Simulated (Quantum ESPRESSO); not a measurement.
A self-consistent single point of BaO3 (Pmc2_1, 8 atoms in the cell) with Quantum ESPRESSO.

Computed with PBEsol-D3(BJ), GBRV 1.5 ultrasoft (PBESOL) pseudopotentials (plane waves; Quantum ESPRESSO).

```xyz
8
Lattice="3.5569 0.0000 0.0000 0.0000 5.2826 0.0000 0.0000 0.0000 7.7083" Properties=species:S:1:pos:R:3 pbc="T T T"
Ba     1.7784     1.7417     7.5834
Ba     1.7784     3.5409     3.7293
O      1.7784     0.8623     4.8120
O      1.7784     4.4203     0.9579
O      0.0000     4.7018     0.5081
O      0.0000     0.5808     4.3622
O      0.0000     2.3011     1.9565
O      0.0000     2.9815     5.8107
```

Reference input (self-consistent single point, DFT, PBEsol, plane waves, GBRV 1.5 ultrasoft (PBESOL) pseudopotentials): ecutwfc = 40 Ry; ecutrho = 200 Ry; occupations = smearing; smearing = gaussian; degauss = 0.0073499 Ry; potentials = {Ba: ba_pbesol_v1.uspp.F.UPF, O: o_pbesol_v1.2.uspp.F.UPF}; K_POINTS = automatic 7 4 3 0 0 0; conv_thr = 1e-10 Ry. This run's input differs from it in these lines:

```diff
@@ -19,2 +19,5 @@
   degauss = 0.0073499,
+  vdw_corr = 'grimme-d3',
+  dftd3_version = 4,
+  dftd3_threebody = .false.,
 /
```

Log, with long lists cut:

```
     Self-consistent Calculation

     iteration #  1     ecut=    40.00 Ry     beta= 0.70

     negative rho (up, down):  1.841E-01 0.000E+00

     total energy              =    -331.44734909 Ry
     estimated scf accuracy    <       2.54459028 Ry

     iteration #  2     ecut=    40.00 Ry     beta= 0.70

     negative rho (up, down):  1.815E-01 0.000E+00

     total energy              =    -330.97425078 Ry
     estimated scf accuracy    <      39.87411266 Ry

     iteration #  3     ecut=    40.00 Ry     beta= 0.70

     negative rho (up, down):  1.808E-01 0.000E+00

     total energy              =    -333.08255279 Ry
     estimated scf accuracy    <       1.61410792 Ry

   [... 12 blocks of this kind left out ...]

     iteration # 16     ecut=    40.00 Ry     beta= 0.70

     negative rho (up, down):  1.778E-01 0.000E+00

     total energy              =    -333.21156885 Ry
     estimated scf accuracy    <          1.4E-10 Ry

     iteration # 17     ecut=    40.00 Ry     beta= 0.70

     negative rho (up, down):  1.778E-01 0.000E+00
     End of self-consistent calculation

     the Fermi energy is     4.1887 ev

!    total energy              =    -333.21156885 Ry
     estimated scf accuracy    <          7.3E-11 Ry
     smearing contrib. (-TS)   =      -0.00430403 Ry
     internal energy E=F+TS    =    -333.20726482 Ry

     DFT-D3 Dispersion         =      -0.07283479 Ry

     convergence has been achieved in  17 iterations

     negative rho (up, down):  1.778E-01 0.000E+00

     Forces acting on atoms (cartesian axes, Ry/au):

     atom    1 type  1   force =    -0.00000000    0.01888883    0.00582072
     atom    2 type  1   force =     0.00000000   -0.01888883    0.00582072
     atom    3 type  2   force =     0.00000000    0.00481499    0.00133687
     atom    4 type  2   force =     0.00000000   -0.00481499    0.00133687
   [... lines left out ...]
     Total force =     0.032595     Total SCF correction =     0.000005
   [... lines left out ...]

     negative rho (up, down):  1.778E-01 0.000E+00
          total   stress  (Ry/bohr**3)                   (kbar)     P=     -111.13
  -0.00105589   0.00000000   0.00000000         -155.33        0.00        0.00
   0.00000000  -0.00053213   0.00000000            0.00      -78.28        0.00
   0.00000000   0.00000000  -0.00067838            0.00        0.00      -99.79

   JOB DONE.
```

The run converged in 17 iterations. Against the reference run the pressure goes from -10.02 to -11.11 GPa and the largest force hardly changes (0.505 to 0.508 eV/Å).

The starting cell comes from a database of computed structures (which also holds hypothetical and non-ambient phases and stackings), without a prior relaxation at this level. Its lattice was rescaled by a random factor within 2.5 % of one. With a pressure of about -11 GPa the cell is away from its equilibrium volume at this level. The run is without spin polarisation, so a magnetic state, which the chains of widely spaced oxygen atoms could favour, was not tried. It gives no clean gap (levels at the Fermi energy touch, overlap or are partly filled at this smearing), which alone does not show that the compound is a metal.

Cost on one core of a shared machine: roughly 2 min.
